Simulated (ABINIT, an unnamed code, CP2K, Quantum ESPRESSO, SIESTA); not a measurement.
# RbTeO3 (Pm-3m, 5 atoms in the cell) computed with different codes at matched settings

Self-consistent single point.

```
RbTeO3
1.0
    4.16775     0.00000     0.00000
    0.00000     4.16775     0.00000
    0.00000     0.00000     4.16775
Rb Te O
1 1 3
Direct
  0.00000   0.00000   0.00000
  0.50000   0.50000   0.50000
  0.50000   0.50000   0.00000
  0.00000   0.50000   0.50000
  0.50000   0.00000   0.50000
```

Shared settings, as the unnamed code writes them: kpoints.mp_grid.grid = 6 6 6; scf.occupations.method = gaussian; scf.occupations.width = 0.0073 Ry. Potentials and cutoffs stand in the table.

```
code                                                                                                                                 model  pressure (GPa)       cutoff
----------------  ------------------------------------------------------------------------------------------------------------------------  --------------  -----------
unnamed                                                                                                LDA (PW92), PAW files made with PBE           -8.52      default
Quantum ESPRESSO                                                                       LDA (PZ), GBRV 1.5 ultrasoft (LDA) pseudopotentials           -3.00        40 Ry
SIESTA            LDA PW92, numerical atomic orbitals DZP, PseudoDojo LDA standard norm-conserving potentials (rewritten from UPF to PSML)           -2.46  grid 400 Ry
CP2K                                                  LDA (Pade form), GPW, DZVP-MOLOPT-SR-GTH basis, GTH-PADE potentials (GTH_POTENTIALS)           -2.72  grid 500 Ry
ABINIT                                                     LDA (PW92), norm-conserving pseudopotentials (PseudoDojo nc-sr-04 LDA standard)           -8.35        42 Ha
```

On the unnamed code's run: spin-orbit coupling is off.

The spread over the programs that give each value: pressure within 6.06 GPa.

SIESTA and CP2K use small atom-centred bases, whose incompleteness enters pressures, forces and empty levels differently from a plane-wave cutoff. The unnamed code's pressure is given at a fixed set of plane waves, as the other plane-wave codes print theirs; with its correction for the finite basis it is -8.07 GPa (the shift of 0.44 GPa shows how far the cutoff is from converged). The same LDA comes in different parametrisations, which differ slightly. In the pressure, Quantum ESPRESSO (by 5.35), SIESTA (by 5.89) and CP2K (by 5.64) lie more than 1 GPa from the median of the plane-wave programs. The potentials used with Quantum ESPRESSO and CP2K keep the 4d shell of Te in the core (33 electrons in the cell, against 43 in the other three), so their pressures differ by more than the program.

The starting cell comes from a database of computed structures (which also holds hypothetical and non-ambient phases and stackings), without a prior relaxation at this level. Its lattice was rescaled by a random factor within 2.5 % of one.

Left out of this page: GPAW, Elk and FLEUR (not drawn, or without a comparable value).

Keys are those of the unnamed code.
